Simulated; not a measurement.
Effect of uniaxial strain ε_xx = −1.50 % on WC

Start from WC (space group P-6m2, No. 187; a = 2.9225 Å, c = 2.8462 Å; relaxed with 0.1 eV smearing). Axes: x lies along a and z along c of the hexagonal cell.

Now apply this change: the cell is compressed by 1.50 % along x with no lateral relaxation, atoms relaxed at fixed cell.

The values are results of plane-wave PAW DFT at the PBE level (unnamed code 420 eV), no spin-orbit coupling, not measurements. Γ-centred 23×23×20 mesh, Fermi–Dirac width 0.1 eV.

| quantity | base | changed | shift |
|---|---|---|---|
| space group | P-6m2 (No. 187) | Amm2 (No. 38) | – |
| shortest interatomic distance | 2.207 Å | 2.195 Å | -0.0125 Å |
| energy relative to the base (free energy F) | 0 meV/atom | +5.4 meV/atom | +5.4 meV/atom |
| pressure (mean of the normal stresses, compression positive) | 0.0 GPa | 5.7 GPa | +5.7 GPa |
| band gap | zero | zero | – |
| stress (xx, yy, zz, yz, xz, xy; compression positive) | – | (11.1, 3.5, 2.6, 0.0, 0.0, 0.0) GPa | – |

Final structure:

```xyz
2
Lattice="2.8786 0.0000 0.0000 -1.4393 2.5309 0.0000 0.0000 0.0000 2.8462" Properties=species:S:1:pos:R:3 pbc="T T T"
W      0.0000     0.0025     0.0000
C      0.0000     1.6848     1.4231
```

Stability against distortions was not tested. The final runs are not spin-polarised.
